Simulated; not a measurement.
The parent structure is ScAl₃ in the Cu3Au type structure (space group Pm-3m, No. 221; a = 4.107 Å; relaxed with 0.1 eV smearing). Axes: x, y, z lie along the cube axes.

(Cell as relaxed with PBE.)

Levels (PAW): PBE (420 eV, without spin-orbit coupling); r2SCAN (500 eV, spin-orbit coupling left out).

Each level relaxes its own structure.

```csv
base,PBE,r2SCAN
volume per atom,17.31 Å³,17.06 Å³
lattice parameter a,4.107 Å,4.087 Å
band gap,zero,zero
```

Now apply this change: uniaxial stress, 3 GPa tension along x, with the cell and atoms free to relax against it.

```csv
quantity,PBE,r2SCAN
energy relative to the base (free energy F),+3.1 meV/atom,[?]
volume per atom,17.53 Å³,[?]
```

Q: What does r2SCAN give?

A: 
- energy relative to the base (free energy F), r2SCAN: +2.7 meV/atom
- volume per atom, r2SCAN: 17.25 Å³

PBE's energy relative to the base lies 0.4 meV/atom above r2SCAN's; PBE's volume per atom lies 0.275 Å³ above r2SCAN's (1.6 %). Neither level is exact; r2SCAN is the comparison here, not a measurement.

Load acts through the strain it causes; cell and atoms are relaxed under it. Beyond what the load breaks, stability against distortions was not tested. All final runs are without spin polarisation.
